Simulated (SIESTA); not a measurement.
**The real-space grid converged on zinc-blende BN (R3m with one atom moved off its site, 2 atoms in the cell)**

```xyz
2
Lattice="0.0000 1.7985 1.7985 1.7985 0.0000 1.7985 1.7985 1.7985 0.0000" Properties=species:S:1:pos:R:3 pbc="T T T"
B      0.0289     0.0289     0.0289
N      0.8992     0.8992     0.8992
```

Base method: SIESTA with GGA PBE, numerical atomic orbitals DZP, PseudoDojo PBE standard norm-conserving potentials (rewritten from UPF to PSML).

Base settings: XC.functional = GGA; XC.authors = PBE; potentials = PseudoDojo PBE standard; PAO.BasisSize = DZP; PAO.EnergyShift = 0.005 Ry; MeshCutoff = 350 Ry; kgrid.MonkhorstPack = 4 4 4; OccupationFunction = FD; ElectronicTemperature = 232.09 K; MaxSCFIterations = 150.

**The cutoff of the real-space grid**

The k-mesh stays at the base's, so the ladder's end is converged at best in this setting alone.

Only quantities that move along the ladder and can be compared are tabulated.

| MeshCutoff | pressure (GPa) |
|---|---|
| 140 Ry (164 Ry used) | 12.50 |
| 193 Ry (208 Ry used) | 12.11 |
| 210 Ry (256 Ry used) | 12.29 |
| 350 Ry (369 Ry used) | 12.20 |
| 473 Ry (577 Ry used) | 12.26 |
| 612 Ry (656 Ry used) | 12.26 |
| 840 Ry (1025 Ry used) | 12.23 |

Coarsest MeshCutoff that holds the pressure within 0.1 GPa of the last step, with all finer ones: 210 Ry (256 Ry used); the step before is off by 0.11 GPa.

**The same cutoff, with a compressed cell beside the first**

The second cell is the first with its lattice scaled by 0.98.

The k-mesh stays at the base's, so the ladder's end is converged at best in this setting alone.

Only quantities that move along the ladder and can be compared are tabulated.

| MeshCutoff | energy of the compressed cell less the first (meV/atom) | pressure (GPa) |
|---|---|---|
| 158 Ry (164 Ry used) | 55.47 | 12.50 |
| 245 Ry (256 Ry used) | 55.10 | 12.29 |
| 298 Ry (369 Ry used) | 55.29 | 12.20 |
| 525 Ry (577 Ry used) | 55.28 | 12.26 |
| 700 Ry (831 Ry used) | 55.26 | 12.26 |

Coarsest MeshCutoff that holds the pressure within 0.1 GPa of the last step, with all finer ones: 245 Ry (256 Ry used); the step before is off by 0.23 GPa.

On the base run: the starting cell has typed, rounded lattice constants, without a prior relaxation at this level. Its lattice was rescaled by up to half a per cent. One atom was moved a little off its site on purpose. Values carry the incompleteness of an atom-centred basis. In the base run, with a pressure of about 12 GPa the cell is away from its equilibrium volume at this level. In the base run, forces exceed 1 eV/Å. A gap is left out here, as mesh or smearing make it unsure.

Left out of this page: 6 runs of the series outside the window shown, repeating another row's setting, or not comparable.
